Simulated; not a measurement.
Effective masses and thermopower of stretched diamond (C, Imma under the load)

Given:

```
CELL_PARAMETERS angstrom
      0.02823     1.80438     1.76992
      1.80438     0.02823     1.76992
      1.83261     1.83261     0.00000
ATOMIC_POSITIONS crystal
  C  0.00032 0.00032 0.99968
  C  0.24968 0.24968 0.25032
```

Calculation: r2SCAN, rigid bands (plane waves, PAW, scalar-relativistic). Condition of this run: uniaxial stress along [110] of -33 GPa (compression positive) (the target of the relaxation). Cell: cell and atoms relaxed with PBEsol, then loaded as said.

```
Property                                                                                                                                                          Result
---------------------------------------------------------------------------------------------------------------------------------------  -------------------------------
band gap                                                                                                                                                         3.72 eV
electron conductivity mass (300 K, dilute)                                                                                                0.32 (x), 0.32 (y), 2.0 (z) mₑ
hole conductivity mass (300 K, dilute)                                                                                                   0.33 (x), 0.33 (y), 0.61 (z) mₑ
effective density of states N_c (300 K)                                                                                                                      2.0e19 cm⁻³
effective density of states N_v (300 K)                                                                                                                      5.7e18 cm⁻³
density-of-states mass, electrons                                                                                                                                0.86 mₑ
density-of-states mass, holes                                                                                                                                    0.37 mₑ
Seebeck coefficient, n-type 1e19 cm⁻³, 300 K                                                                                                                   -282 μV/K
best n-type power factor at 300 K for τ = 10 fs (best of x, y, z; densities from 1e16 to 1e21 cm⁻³ tried, whether or not they can be reached)     13.2 μW/(cm·K²) at 1e20 cm⁻³
Seebeck coefficient, p-type 1e19 cm⁻³, 300 K                                                                                                                    191 μV/K
```

Rigid bands; masses and Seebeck coefficients take one relaxation time τ for all states and one kind of carrier; polarons and phonon drag are left out. Spin-orbit coupling is left out. x, y and z are the cubic axes of diamond. Under this load the in-plane principal axes are [110] and [1-10], so the equal x and y values do not mean that transport is isotropic in the plane. Geometry: cell and atoms relaxed with PBEsol.
